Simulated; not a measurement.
Results of LDA (PAW) for CsCl-type PdIn.

Settings: plane-wave cutoff 520 eV, 20×20×20 k mesh, Fermi–Dirac smearing of the program's default width, scalar-relativistic PAW data made under PBE.

Computed at the level's own relaxed cell.

```
CELL_PARAMETERS angstrom
      3.21434     0.00000     0.00000
      0.00000     3.21434     0.00000
      0.00000     0.00000     3.21434
ATOMIC_POSITIONS crystal
  In 0.50000 0.50000 0.50000
  Pd 0.00000 0.00000 0.00000
```

Q: Give the elastic tensor (Voigt notation, GPa, ions relaxed, in the Cartesian axes of the cell as printed).

A: 
```
  171.6   140.0   140.0     0.0     0.0     0.0
  140.0   171.6   140.0     0.0     0.0     0.0
  140.0   140.0   171.6     0.0     0.0     0.0
    0.0     0.0     0.0    60.0     0.0     0.0
    0.0     0.0     0.0     0.0    60.0     0.0
    0.0     0.0     0.0     0.0     0.0    60.0
```

The computed numbers hold no vibrational or temperature effects.
